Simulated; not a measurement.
# zincblende GaN (F-43m): a fit under hydrostatic pressure (both signs)

Cell and atoms relaxed with PBEsol to each stress σ (compression positive); gaps by r2SCAN with spin-orbit coupling, rigid bands (plane waves, PAW). Unloaded cell: a = 3.1806 Å, b = 3.1806 Å, c = 3.1806 Å, α = 60.00°, β = 60.00°, γ = 60.00°.

| σ (GPa) | ln(V/V₀) (%) | gap (eV) |
|---|---|---|
| 0 | 0 | 2.166 |
| -12.00 | 7.52 | 1.661 |
| -4.00 | 2.23 | 2.016 |
| 4.00 | -2.03 | 2.303 |
| 8.00 | -3.90 | 2.428 |
| 16.00 | -7.25 | 2.653 |

Task: Fit E_g = 2.166 eV + aσ + bσ² and ε = cσ + dσ² to the loaded rows by least squares.

Result: a = 0.0369 eV/GPa, b = -4.15e-04 eV/GPa²; c = -0.549 %/GPa, d = 0.00618 %/GPa².

Task: One run was withheld, at σ = -8.00 GPa. Predict its gap and its ln(V/V₀), then set them beside the run.

Result: E_g = 2.166 + (0.0369)(-8.00) + (-4.15e-04)(-8.00)² = 1.844 eV and ε = (-0.549)(-8.00) + (0.00618)(-8.00)² = 4.79 %. The run gave 1.850 eV and 4.71 %, misses of 0.006 eV and 0.08 percentage points.

Gaps are resolved to about 0.01 eV; third decimals are kept for the arithmetic. Every relaxation keeps the zincblende phase (space group F-43m under this load), so a transition, a distortion that breaks the symmetry or fracture can't show.

GaN (F-43m) is not the form stable at room temperature and pressure; it is a metastable, high-pressure, high- or low-temperature or hypothetical form.
